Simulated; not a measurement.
Starting structure for a constructed model of the (0001) surface of hcp Co, ferromagnetic, (√3x√3)R30° layer of S, one a cell, on the site that continues the host's stacking (bottom of the slab: a bare face, its two planes held).

```yaml
crystal:
  lattice:
    - [3.73938, 2.15893, 0.00000]
    - [-3.73938, 2.15893, 0.00000]
    - [0.00000, 0.00000, 28.50000]
  atoms:
    - { symbol: Co, position: [0.33333, 0.00000, 0.28878] }
    - { symbol: Co, position: [0.66667, 0.66667, 0.28878] }
    - { symbol: Co, position: [0.00000, 0.33333, 0.28878] }
    - { symbol: Co, position: [0.33333, 0.33333, 0.35953] }
    - { symbol: Co, position: [0.66667, 0.00000, 0.35953] }
    - { symbol: Co, position: [0.00000, 0.66667, 0.35953] }
    - { symbol: Co, position: [0.33333, 0.00000, 0.43028] }
    - { symbol: Co, position: [0.66667, 0.66667, 0.43028] }
    - { symbol: Co, position: [0.00000, 0.33333, 0.43028] }
    - { symbol: Co, position: [0.33333, 0.33333, 0.50102] }
    - { symbol: Co, position: [0.66667, 0.00000, 0.50102] }
    - { symbol: Co, position: [0.00000, 0.66667, 0.50102] }
    - { symbol: Co, position: [0.33333, 0.00000, 0.57177] }
    - { symbol: Co, position: [0.66667, 0.66667, 0.57177] }
    - { symbol: Co, position: [0.00000, 0.33333, 0.57177] }
    - { symbol: Co, position: [0.33333, 0.33333, 0.64252] }
    - { symbol: Co, position: [0.66667, 0.00000, 0.64252] }
    - { symbol: Co, position: [0.00000, 0.66667, 0.64252] }
    - { symbol: S, position: [0.33333, 0.00000, 0.71122] }
```

Computed with PBE (plane waves to 420 eV, PAW).

Set-up: 19 atoms, 12.0 Å thick at the start with caps and adatoms (thin: gaps and levels are the slab's own); mesh 10x10x1; 0.1 eV smearing; dipole correction on; 6 atoms held, the rest relaxed; symmetry of the start imposed; spin-polarised, no spin-orbit, no U. Held atoms (counted from 1): 1, 2, 3, 4, 5, 6.

### Question
Which atoms move most when this structure relaxes, how far, and what energy is gained?

### Answer
the energy falls by 0.58 eV. It is one candidate, not shown to be the stable structure of the face. Moves over a fifth of the largest (Å, atoms counted from 1):

```
atom    Δx    Δy     Δz
----  ----  ----  -----
S19   0.00  0.00  -0.36
```

Path of the relaxation:

```csv
step,E − E_final (eV),largest force component (eV/Å)
1,0.583,2.897
2,0.155,1.659
3,0.004,0.275
4,0.000,0.033
5,0.000,0.007
```
